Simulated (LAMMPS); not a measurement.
Symmetric tilt boundaries about [1-10] in Al (fcc) at 0 K, each the lowest of many starting structures.

Method: classical force field (static), pair style meam, file AlSiMgCuFe.meam, run in LAMMPS.

```json
[
 {"rotation (°)": "38.9", "energy": "0.456 J/m²", "Σ": "9", "excess volume": "0.34 Å", "plane": "(114)"},
 {"rotation (°)": "70.5", "energy": "0.318 J/m²", "Σ": "3", "excess volume": "0.26 Å", "plane": "(112)"},
 {"rotation (°)": "109", "energy": "0.073 J/m²", "Σ": "3", "excess volume": "0.04 Å", "plane": "(111)"},
 {"rotation (°)": "130", "energy": "0.496 J/m²", "Σ": "11", "excess volume": "0.22 Å", "plane": "(332)"}
]
```
